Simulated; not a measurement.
Start of a relaxation of fcc Cu (0 0 1) on zinc-blende BN (0 0 1) (film strained to the substrate, started from cuts of the bulks and a machine-learned relaxation; slabs B7N8 and Cu6, which can lie off the formulas), prepared with a machine-learned potential:

```xyz
21
Lattice="2.5631 0.0000 0.0402 0.0000 2.5631 -0.0308 0.6324 -0.7460 24.6323" Properties=species:S:1:pos:R:3 pbc="T T T"
B      2.7427    -0.2188     3.4236
B      1.4961     1.0357     1.5581
B      2.6987    -0.1790     7.0589
B      1.4369     1.0845     5.2057
B      2.6585    -0.1477    10.6928
B      1.3992     1.1190     8.8404
B      1.3496     1.1486    12.4876
N      2.7582     1.0509     2.5589
N      1.5151    -0.2577     0.7680
N      2.7063     1.0934     6.1445
N      1.4482    -0.2075     4.3455
N      2.6690     1.1255     9.7361
N      1.4069    -0.1716     7.9373
N      2.6178     1.1554    13.3132
N      1.3641    -0.1404    11.5216
Cu     1.2662     1.1752    16.6025
Cu     2.5856    -0.1211    14.8324
Cu     1.1108     1.2585    20.2191
Cu     2.4820    -0.0720    18.4492
Cu     0.9181     1.4545    23.8513
Cu     2.2981     0.0476    22.0677
```

These are PBE (plane waves to 420 eV, PAW) values and carry that method's errors. No spin–orbit coupling; the runs are not spin-polarised. Its k-point mesh 12×12×1, Fermi–Dirac width 0.05 eV.

Held fixed: cell quantities a, b, gamma; free forces relaxed under 0.04 eV/Å.

What does it relax into, and how much energy is released?

The energy falls by 0.197 eV, and the end has space group C2.

```xyz
21
Lattice="2.5629 0.0002 0.0536 0.0002 2.5630 -0.0429 0.7591 -0.8613 24.7127" Properties=species:S:1:pos:R:3 pbc="T T T"
B      2.8249    -0.3062     3.4697
B      1.5821     0.9443     1.5897
B      2.7489    -0.2453     7.0939
B      1.5055     1.0057     5.2340
B      2.6729    -0.1844    10.7181
B      1.4296     1.0666     8.8573
B      1.3531     1.1278    12.5017
N      2.8439     0.9601     2.5491
N      1.5998    -0.3514     0.7655
N      2.7680     1.0210     6.1667
N      1.5244    -0.2910     4.3506
N      2.6920     1.0818     9.7889
N      1.4484    -0.2301     7.9729
N      2.6168     1.1421    13.3741
N      1.3725    -0.1694    11.5905
Cu     1.2642     1.1983    16.6593
Cu     2.5858    -0.1150    14.8416
Cu     1.1869     1.2605    20.2783
Cu     2.5067    -0.0519    18.5262
Cu     1.1081     1.3253    23.9626
Cu     2.4293     0.0105    22.1451
```
